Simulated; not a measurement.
# Energy of SnGe (space group No. 187) less that of SnGe (space group No. 186), by level of theory

Both crystals are hypothetical ordered SnGe: No. 187 has the tungsten carbide (WC) structure, No. 186 is the tetrahedral 4H polytype. No measured value is used here.

```tsv
level (code)	value (meV/atom)
PBE	179
PBEsol	130
PBE-D3(BJ)	…
```

What belongs in the gaps?


- PBE-D3(BJ), value (meV/atom): 122

Each level is taken at its own relaxed cell. The program's density-functional and Hartree–Fock values are scalar-relativistic unless marked +SOC, with PAW data made under PBE.
